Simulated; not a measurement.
What biaxial strain −1.50 %, plane normal [001], relaxed out of plane does to MgTe

Base system: MgTe in the zinc blende structure (space group F-43m, No. 216; a = 6.5094 Å). Axes: x, y, z lie along the cube axes.

It is then changed as follows: biaxial strain −1.50 %, plane normal [001], relaxed out of plane (Cartesian); in-plane vectors clamped, the third vector and the atoms free.

Level of theory: Kohn–Sham DFT with the PBE functional, run with PAW and 420 eV plane waves, no spin-orbit coupling. Γ-centred 9×9×9 mesh, Fermi–Dirac width 0.05 eV.

| quantity | base | changed | shift |
|---|---|---|---|
| volume per atom | 34.48 Å³ | 34.09 Å³ | -0.39 Å³ |
| space group | F-43m (No. 216) | I-4m2 (No. 119) | – |
| energy relative to the base (free energy F) | 0 meV/atom | +1.8 meV/atom | +1.8 meV/atom |
| pressure (mean of the normal stresses, compression positive) | -0.01 GPa | 0.37 GPa | +0.38 GPa |
| band gap | 2.33 eV | 2.34 eV | +0.01 eV |
| gap character | direct at Γ | direct at Γ | – |
| electron mass | 0.17 mₑ (at Γ) | 0.17 mₑ (at Γ) | – |
| valence-band top at Γ (three highest levels, from the VBM) | 0.00, 0.00, 0.00 eV | 0.00, 0.00, -0.10 eV | – |
| valley order (the lowest conduction-band minima on the path, energy above the VBM, named in the base's zone) | Γ 2.33 eV; X along ⟨100⟩ 2.88 eV; L along ⟨111⟩ 3.17 eV | Γ 2.34 eV; X along [010] 2.81 eV; X along [001] 2.89 eV; L along [111] 3.15 eV | – |
| out-of-plane strain | – | +1.90 % | – |
| ratio −ε⊥/ε∥ | – | 1.27 | – |

With Te present, leaving out spin-orbit coupling can change the band edges. Effective masses come from finite differences of ±0.01 Å⁻¹. Whether these cells are dynamically stable was not tested. k-point labels follow each cell's own Brillouin zone.
